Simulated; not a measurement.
**BP: point defects**

Consider a 24-atom supercell of BP in the zinc blende structure (space group F-43m, No. 216; a = 4.520 Å) at its relaxed geometry.

One neutral defect a cell, atoms relaxed at fixed cell.

Method: PBEsol (PAW; 420 eV plane waves; no SOC). Gaps are read on a 5×3×5 k-mesh, which misses the host's exact band edge: its primitive cell on a denser mesh gives 1.11 eV.

| change | gap of the supercell | total moment of the cell | pressure |
|---|---|---|---|
| perfect supercell | 1.21 eV | – | 0.0 GPa |
| Re on a B site, symmetric start | 0.30 eV | 0.0 μB | 9.2 GPa |
| S on a P site | zero | 0.0 μB | (withheld) |
| Li interstitial (started 1.96 Å from the nearest host atom), symmetric start | zero | 0.0 μB | 3.9 GPa |
| P vacancy | (withheld) | (withheld) | (withheld) |

Task: What belongs in the blanks?

Result: 
- S on a P site, pressure: -0.4 GPa
- P vacancy, gap of the supercell: 0.51 eV
- P vacancy, total moment of the cell: 1.0 μB
- P vacancy, pressure: 2.7 GPa

Other magnetic orders, which the real material may have, were not ruled out. In so small a cell the defect repeats every few ångströms: this is an ordered compound, not a dilute defect. A case with no gap was solved on a k-mesh chosen for an insulator, which is coarse for it. Defects with a symmetric start kept the site's symmetry and may sit on a saddle; the others started slightly shaken. With Re present, leaving out spin-orbit coupling can change the band edges. Seeded moments died away for Re on a B site, S on a P site and the Li interstitial, but the P vacancy ended with a moment. The gap of the P vacancy joins edges of opposite spin (a spin-flip gap).
